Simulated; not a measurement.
Pressure series in cubic ferromagnetic anti-perovskite Mn3GeN

Start from Mn3GeN in the anti-perovskite structure (space group Pm-3m, No. 221; ferromagnetic; an idealised cell built from the prototype, in a low-moment state with about 0.75 μB per Mn).

Space group Pm-3m (No. 221); a = b = c = 3.7646 Å, α = β = γ = 90.00°

```
atom  site  symmetry       x       y       z
----  ----  --------  ------  ------  ------
Ge      1a      m-3m  0.0000  0.0000  0.0000
N       1b      m-3m  0.5000  0.5000  0.5000
Mn      3c    4/mm.m  0.0000  0.5000  0.5000
```

Cell and atoms are relaxed at each pressure.

Method: PBE (plane waves to 420 eV, PAW, no SOC).

```csv
pressure (GPa),volume per atom (Å³/atom)
-2,10.766
-1,10.717
0,10.670
0.3,10.657
0.7,10.638
1.5,10.602
3,?
5,10.453
7.5,10.354
```

Problem. Fit the third-order Birch–Murnaghan form P(V) = (3B₀/2)[(V₀/V)^(7/3) − (V₀/V)^(5/3)]·[1 + (3/4)(B₀′ − 4)((V₀/V)^(2/3) − 1)] (squares taken in P) to the rows shown and predict the withheld row.

Solution. Least squares on the printed values gives V₀ = 10.670 Å³/atom, B₀ = 230 GPa, B₀′ = 5.4; this predicts 10.537 Å³/atom, and the run gives 10.537 Å³/atom, in agreement.

The real nitride is antiferromagnetic; that order was not run, and its volume and stiffness can differ from those here. Load acts through the strain it causes; cell and atoms are relaxed under it. Whether these cells are dynamically stable was not tested. No other phases were tried under pressure.

The program is a code for electronic structure.
